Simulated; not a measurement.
Start of a relaxation of GaSb/ZnTe (001) superlattice on GaSb, mixed-anion interfaces in a 2x1 pattern:

```xyz
48
Lattice="8.7993 0.0000 0.0000 0.0000 4.3996 0.0000 0.0000 0.0000 37.0032" Properties=species:S:1:pos:R:3 pbc="T T T"
Te     2.1998     0.0000    37.0032
Sb     6.5995     0.0000     0.0000
Ga     2.1998     2.1998     1.5503
Ga     6.5995     2.1998     1.5503
Sb     0.0000     2.1998     3.1006
Sb     4.3996     2.1998     3.1006
Ga     0.0000     0.0000     4.6508
Ga     4.3996     0.0000     4.6508
Sb     2.1998     0.0000     6.2011
Sb     6.5995     0.0000     6.2011
Ga     2.1998     2.1998     7.7514
Ga     6.5995     2.1998     7.7514
Sb     0.0000     2.1998     9.3016
Sb     4.3996     2.1998     9.3016
Ga     0.0000     0.0000    10.8519
Ga     4.3996     0.0000    10.8519
Sb     2.1998     0.0000    12.4022
Sb     6.5995     0.0000    12.4022
Ga     2.1998     2.1998    13.9525
Ga     6.5995     2.1998    13.9525
Sb     0.0000     2.1998    15.5027
Sb     4.3996     2.1998    15.5027
Ga     0.0000     0.0000    17.0530
Ga     4.3996     0.0000    17.0530
Te     2.1998     0.0000    18.6033
Sb     6.5995     0.0000    18.6033
Zn     2.1998     2.1998    20.1366
Zn     6.5995     2.1998    20.1366
Te     0.0000     2.1998    21.6699
Te     4.3996     2.1998    21.6699
Zn     0.0000     0.0000    23.2033
Zn     4.3996     0.0000    23.2033
Te     2.1998     0.0000    24.7366
Te     6.5995     0.0000    24.7366
Zn     2.1998     2.1998    26.2699
Zn     6.5995     2.1998    26.2699
Te     0.0000     2.1998    27.8032
Te     4.3996     2.1998    27.8032
Zn     0.0000     0.0000    29.3366
Zn     4.3996     0.0000    29.3366
Te     2.1998     0.0000    30.8699
Te     6.5995     0.0000    30.8699
Zn     2.1998     2.1998    32.4032
Zn     6.5995     2.1998    32.4032
Te     0.0000     2.1998    33.9365
Te     4.3996     2.1998    33.9365
Zn     0.0000     0.0000    35.4699
Zn     4.3996     0.0000    35.4699
```

All values below come from PBE (plane waves to 420 eV, PAW). Scalar-relativistic, without spin–orbit coupling. Its k-point mesh 4×7×1, Fermi–Dirac width 0.01 eV.

Held fixed: cell quantities a, b, angles; free forces relaxed under 0.025 eV/Å.

Problem. What does it relax into, and how much energy is released?

Solution. The energy falls by 0.211 eV, and the end has space group Pmm2, which the start had and the run cannot lower.

```xyz
48
Lattice="8.7993 0.0000 0.0000 0.0000 4.3996 0.0000 0.0000 0.0000 37.0556" Properties=species:S:1:pos:R:3 pbc="T T T"
Te     2.1998     0.0000    37.0472
Sb     6.5994     0.0000    -0.0108
Ga     2.1998     2.1998     1.6550
Ga     6.5994     2.1998     1.4799
Sb    -0.0455     2.1998     3.1110
Sb     4.4451     2.1998     3.1110
Ga     0.0208     0.0000     4.6594
Ga     4.3788     0.0000     4.6594
Sb     2.1998     0.0000     6.2311
Sb     6.5994     0.0000     6.1928
Ga     2.1998     2.1998     7.7787
Ga     6.5994     2.1998     7.7450
Sb    -0.0109     2.1998     9.3135
Sb     4.4105     2.1998     9.3135
Ga    -0.0118     0.0000    10.8640
Ga     4.4114     0.0000    10.8640
Sb     2.1998     0.0000    12.3969
Sb     6.5994     0.0000    12.4331
Ga     2.1998     2.1998    13.9414
Ga     6.5994     2.1998    13.9904
Sb     0.0240     2.1998    15.5167
Sb     4.3756     2.1998    15.5167
Ga    -0.1088     0.0000    17.0590
Ga     4.5084     0.0000    17.0590
Te     2.1998     0.0000    18.5994
Sb     6.5994     0.0000    18.7053
Zn     2.1998     2.1998    20.2055
Zn     6.5994     2.1998    20.1232
Te    -0.0036     2.1998    21.7040
Te     4.4033     2.1998    21.7040
Zn     0.0180     0.0000    23.2436
Zn     4.3817     0.0000    23.2436
Te     2.1998     0.0000    24.7922
Te     6.5994     0.0000    24.7567
Zn     2.1998     2.1998    26.3254
Zn     6.5994     2.1998    26.2966
Te    -0.0099     2.1998    27.8420
Te     4.4095     2.1998    27.8420
Zn    -0.0106     0.0000    29.3780
Zn     4.4103     0.0000    29.3780
Te     2.1998     0.0000    30.8902
Te     6.5994     0.0000    30.9285
Zn     2.1998     2.1998    32.4192
Zn     6.5994     2.1998    32.4705
Te     0.0271     2.1998    33.9793
Te     4.3726     2.1998    33.9793
Zn    -0.0743     0.0000    35.5223
Zn     4.4739     0.0000    35.5223
```
